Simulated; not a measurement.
# V_Al+In_Al in fcc Al

Level of theory: PBE, PAW (plane waves to 420 eV). Set-up: 108-site cell; 4×4×4 shifted k-points; start: the Al site; Al 2.86 Å away; no spin–orbit coupling; not converged in cell size; the relaxation kept the symmetry of the starting site; relaxed from one start, so a lower configuration may exist.

Neighbours after relaxation, in Å: of the emptied site: In 2.59, then Al atoms from 2.80 on; of the In atom: Al 2.84, Al 2.84, Al 2.84, Al 2.84, Al 2.94, Al 2.94, Al 3.03, Al 3.03 (the shell may go on).

Formation energies E_f are those of the neutral cell. Chemical conditions: host crystal and elements as references (Δμ(Al) = 0.00 eV, Δμ(In) = 0.00 eV; In taken from its element, since no compound that bounds it was computed at this level; only phases computed here count, gases as isolated molecules at 0 K). Reference phases: Al: fcc Al, In: tetragonal indium.

The name describes the start; the neighbours show where the atoms ended.

| charge | moment (μB) | point group | largest move off a lattice site (Å) | E_f, host crystal and elements as references (eV) |
|---|---|---|---|---|
| 0 | not spin-polarised | C2v | 0.27 | 1.16 |

Point groups are those of the whole cell at tolerances of 0.03 and 0.1 Å ("near" where only the looser one holds); none is given for unsettled states.

All states together cost very roughly 60 core-minutes.
